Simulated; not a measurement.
The reference is Cd in the hcp (Mg type) structure (space group P6_3/mmc, No. 194; a = 2.9619 Å, c = 5.7983 Å).

Computed with plane-wave PAW DFT at the r2SCAN level (unnamed code 500 eV), no spin-orbit coupling.

One change was made to it. Results:

```tsv
quantity	base	after
c/a ratio	1.958	1.648
shortest interatomic distance	2.962 Å	3.333 Å
```

Question: Which change produced these results?
A. Cd → Te
B. Cd → Ta
C. Cd → In
D. Cd → Ga

Answer: C, Cd → In. For comparison, the c/a ratio in the other runs: Cd → Ta gives 1.773; Cd → Te gives 2.531; Cd → Ga gives 1.623.

A substituted structure can be a hypothetical phase: it was relaxed in the symmetry of its start and not tested for stability.
